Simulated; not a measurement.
## NH2 on the 1x1 (0001) surface of hcp Ti, one in a 2x2 cell, started at the site 'hollow Ti-Ti-Ti'

Calculation: PBE (plane waves to 420 eV, PAW).

Slab: 19 atoms, 6.8 Å thick at the start under the adsorbate (thin: gaps and levels are the slab's own); k 6x6x1, smearing 0.1 eV, dipole-corrected; 8 atoms held, the rest relaxed; symmetry of the start imposed; no spin, no spin-orbit, no U, no dispersion correction. At the end it is bonded to 3 Ti. In PBE it is, or lies within 0.03 eV of, the lowest of the starts that converged.

```yaml
adsorption energy against NH3(g) − ½ H2(g): -145 kJ/mol
work_function_of_the_top_face: 3.29 eV
change_of_the_work_function: -1.10 eV
change_of_the_step_from_the_bottom_to_the_top_vacuum_level_against_the_clean_slab: -1.10 eV
energy_released_by_relaxation: 0.25 eV
height of the binding atom over the mean of the host atoms within 0.3 Å of the top one: 1.424 Å
nearest_host_atoms_of_the_binding_atom: Ti at 2.17 Å, Ti at 2.23 Å, Ti at 2.23 Å
largest_move_of_a_host_atom: 0.11 Å
cost: roughly 4 core-minutes
```

A negative adsorption energy means that the adsorbate is more stable on the surface than in its reference.
